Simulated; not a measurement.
A 64-atom cell of Br on the F site in rock-salt LiF, charge 0, off equilibrium (a step of a relaxation). Calculation: PBE, PAW (plane waves to 420 eV). 2×2×2 shifted k-points, no spin polarisation. The relaxation began from host sites, with small random moves.

```
64
Lattice="8.136 0.000 0.000 0.000 8.136 0.000 0.000 0.000 8.136" Properties=species:S:1:pos:R:3 pbc="T T T"
Li    -0.003     0.045    -0.074
Li    -0.009     2.159     2.052
Li     2.095     0.045     2.063
Li     2.043     2.004     0.004
Br     0.013    -0.035     2.004
F     -0.016     2.062    -0.026
F      2.067    -0.020    -0.008
F      2.061     2.025     2.035
Li     0.005    -0.068     4.168
Li     0.001     2.037     6.080
Li     2.044    -0.011     6.096
Li     2.018     2.008     4.095
F      0.011    -0.013     6.107
F      0.018     2.052     4.100
F      2.073    -0.020     4.076
F      2.034     2.023     6.102
Li    -0.002     4.060    -0.007
Li    -0.020     5.994     2.017
Li     2.040     4.087     2.042
Li     2.012     6.136     0.006
F     -0.003     4.067     2.042
F     -0.014     6.046    -0.008
F      2.030     4.069     0.007
F      2.064     6.061     2.062
Li     0.004     4.057     4.075
Li    -0.004     6.092     6.132
Li     2.039     4.060     6.104
Li     2.069     6.126     4.038
F     -0.001     4.065     6.103
F     -0.025     6.090     4.075
F      2.036     4.062     4.069
F      2.030     6.100     6.093
Li     4.051    -0.003     0.005
Li     4.062     2.035     2.042
Li     5.997     0.030     2.072
Li     6.085     2.018    -0.031
F      4.062    -0.009     2.034
F      4.085     2.030     0.005
F      6.096     0.024    -0.032
F      6.074     2.021     2.055
Li     4.052    -0.006     4.066
Li     4.062     2.030     6.105
Li     6.106    -0.011     6.094
Li     6.078     1.995     4.084
F      4.064    -0.003     6.109
F      4.076     2.028     4.067
F      6.092     0.015     4.104
F      6.099     2.028     6.105
Li     4.068     4.071    -0.004
Li     4.074     6.103     2.030
Li     6.096     4.081     2.047
Li     6.119     6.046     0.019
F      4.071     4.060     2.041
F      4.078     6.096    -0.005
F      6.104     4.064     0.000
F      6.060     6.069     2.044
Li     4.067     4.061     4.076
Li     4.061     6.099     6.102
Li     6.104     4.065     6.110
Li     6.110     6.066     4.045
F      4.069     4.061     6.100
F      4.071     6.101     4.076
F      6.104     4.066     4.068
F      6.103     6.093     6.105
```

Question: Which atoms (counted from 1) feel the largest forces, and how much energy is released from this step to the end of the relaxation?

Answer: 
```
atom     Fx     Fy     Fz  size (eV/Å)
----  -----  -----  -----  -----------
Li1   -0.11   0.04  -1.98         1.98
Li3    1.96  -0.03   0.01         1.96
Li18   0.03  -1.65   0.07         1.65
Li35  -1.32   0.01  -0.06         1.32
Li9   -0.05   0.07   1.27         1.28
```
From this step to the end, relaxation lowers the energy by 0.97 eV.
